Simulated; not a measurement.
monoclinic HfO2 (0 0 1) on alpha cristobalite (0 0 1), 1 Si on Hf sites at each interface (film strained to the substrate, faces as cut)

A periodic stack without vacuum, monoclinic HfO2 (0 0 1) on alpha cristobalite (0 0 1), 1 Si on Hf sites at each interface (film strained to the substrate, faces as cut): substrate slab Si8O16, film Hf10Si2O24, surface cells [[0, 1], [-1, 0]] and [[0, 1], [-1, 0]], film strained by -2.5 and -1.5 %, faces O/O and Hf/Hf as cut (like faces can put a slab off its formula).

The start was prepared with a machine-learned potential, and the result is one local minimum, with the in-plane cell held and forces under 0.04 eV/Å; the film can end far from its bulk form.

These are PBE (plane waves to 420 eV, PAW) values and carry that method's errors. Scalar-relativistic, without spin–orbit coupling; the runs are not spin-polarised; PBE gaps are too small against experiment. Its k-point mesh 5×5×1, Fermi–Dirac width 0.05 eV.

```
Property                                                                                    Value
--------------------------------------------------------------------------------  ---------------
interface area                                                                            25.8 Å²
period                                                                                    30.59 Å
gaps between the outermost planes at the two interfaces                           1.31 and 1.32 Å
O–Si contacts across the interfaces within 1.22 times the sum of covalent radii    4, mean 1.67 Å
Si–Si contacts across the interfaces within 1.22 times the sum of covalent radii   2, mean 2.49 Å
```

```yaml
crystal:
  lattice:
    - [5.08334, -0.00319, -0.10035]
    - [0.00677, 5.07992, 0.17828]
    - [0.54234, 1.11920, 30.64618]
  atoms:
    - { symbol: Si, position: [0.15773, 0.45029, 0.14432] }
    - { symbol: Si, position: [0.75900, 0.99325, 0.03040] }
    - { symbol: Si, position: [0.65582, 0.49583, 0.08510] }
    - { symbol: Si, position: [0.17417, 0.92124, 0.20418] }
    - { symbol: O, position: [0.25638, 0.67794, 0.17526] }
    - { symbol: O, position: [0.39345, 0.38739, 0.11068] }
    - { symbol: O, position: [0.57394, 0.77419, 0.05777] }
    - { symbol: O, position: [0.89220, 0.55566, 0.11893] }
    - { symbol: O, position: [0.02245, 0.80845, 0.02039] }
    - { symbol: O, position: [0.08636, 0.17875, 0.17309] }
    - { symbol: O, position: [0.42762, 0.99845, 0.23305] }
    - { symbol: O, position: [0.76324, 0.26456, 0.05487] }
    - { symbol: Si, position: [0.15341, 0.33057, 0.38329] }
    - { symbol: Si, position: [0.67352, 0.90073, 0.26415] }
    - { symbol: Si, position: [0.65559, 0.37193, 0.32404] }
    - { symbol: Si, position: [0.25509, 0.83324, 0.43806] }
    - { symbol: O, position: [0.26025, 0.56121, 0.41379] }
    - { symbol: O, position: [0.39017, 0.27106, 0.34970] }
    - { symbol: O, position: [0.58441, 0.63899, 0.29400] }
    - { symbol: O, position: [0.89158, 0.44032, 0.35747] }
    - { symbol: O, position: [0.92764, 0.82828, 0.23527] }
    - { symbol: O, position: [0.07032, 0.05187, 0.41036] }
    - { symbol: O, position: [0.51790, 0.01869, 0.44829] }
    - { symbol: O, position: [0.75455, 0.13884, 0.29429] }
    - { symbol: Hf, position: [0.36254, 0.52567, 0.55096] }
    - { symbol: Si, position: [0.44710, 0.05545, 0.50070] }
    - { symbol: Hf, position: [0.87205, 0.09973, 0.56576] }
    - { symbol: Hf, position: [0.94564, 0.58859, 0.63905] }
    - { symbol: O, position: [0.09191, 0.76108, 0.57833] }
    - { symbol: O, position: [0.71456, 0.91589, 0.62543] }
    - { symbol: O, position: [0.60251, 0.84669, 0.53743] }
    - { symbol: O, position: [0.20752, 0.76523, 0.49120] }
    - { symbol: O, position: [0.64535, 0.39494, 0.59864] }
    - { symbol: O, position: [0.15639, 0.28814, 0.60732] }
    - { symbol: O, position: [0.18216, 0.21202, 0.52179] }
    - { symbol: O, position: [0.64678, 0.30651, 0.51482] }
    - { symbol: Hf, position: [0.36562, 0.63454, 0.72706] }
    - { symbol: Hf, position: [0.44806, 0.14618, 0.65373] }
    - { symbol: Hf, position: [0.86586, 0.19400, 0.74150] }
    - { symbol: Hf, position: [0.95013, 0.68197, 0.81484] }
    - { symbol: O, position: [0.09861, 0.86645, 0.75473] }
    - { symbol: O, position: [0.71788, 0.00999, 0.80203] }
    - { symbol: O, position: [0.59802, 0.96202, 0.71387] }
    - { symbol: O, position: [0.21615, 0.81809, 0.66653] }
    - { symbol: O, position: [0.65246, 0.48820, 0.77352] }
    - { symbol: O, position: [0.16314, 0.38767, 0.78270] }
    - { symbol: O, position: [0.15147, 0.34010, 0.69504] }
    - { symbol: O, position: [0.66188, 0.44060, 0.68589] }
    - { symbol: Hf, position: [0.37621, 0.72834, 0.90285] }
    - { symbol: Hf, position: [0.44823, 0.23941, 0.82951] }
    - { symbol: Hf, position: [0.86729, 0.30235, 0.91757] }
    - { symbol: Si, position: [0.95247, 0.77240, 0.96790] }
    - { symbol: O, position: [0.10752, 0.98129, 0.93125] }
    - { symbol: O, position: [0.71241, 0.06217, 0.97723] }
    - { symbol: O, position: [0.59603, 0.06680, 0.89019] }
    - { symbol: O, position: [0.21720, 0.91219, 0.84319] }
    - { symbol: O, position: [0.68729, 0.61539, 0.94676] }
    - { symbol: O, position: [0.15203, 0.52148, 0.95378] }
    - { symbol: O, position: [0.14915, 0.43310, 0.86995] }
    - { symbol: O, position: [0.65983, 0.53972, 0.86124] }
```
